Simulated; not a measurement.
Base system: RbBr in the rock salt structure (space group Fm-3m, No. 225; a = 6.843 Å). Axes: x, y, z lie along the cube axes.

All numbers come from PBEsol (PAW; 420 eV plane waves; no spin-orbit coupling).

For the base:

The valley order comes out as Γ 4.22 eV; X along ⟨100⟩ 5.50 eV.

The change: compressive biaxial strain of 1.50 % in the plane normal to [001], as in epitaxy on a mismatched substrate; the out-of-plane cell vector and the atoms relax.

**Question.** Estimate the effect on the valley order.

**Answer.** The valley order (the lowest conduction-band minima on the path, energy above the VBM, named in the base's zone) goes from Γ 4.22 eV; X along ⟨100⟩ 5.50 eV to Γ 4.28 eV; X along [100] 5.45 eV; X along [001] 5.47 eV.

**Question.** What does the calculation give for the out-of-plane strain after the change?

**Answer.** The out-of-plane strain amounts to +0.40 %.

The levels and masses belong to the bands next to the band gap. No phonon test of stability was made.
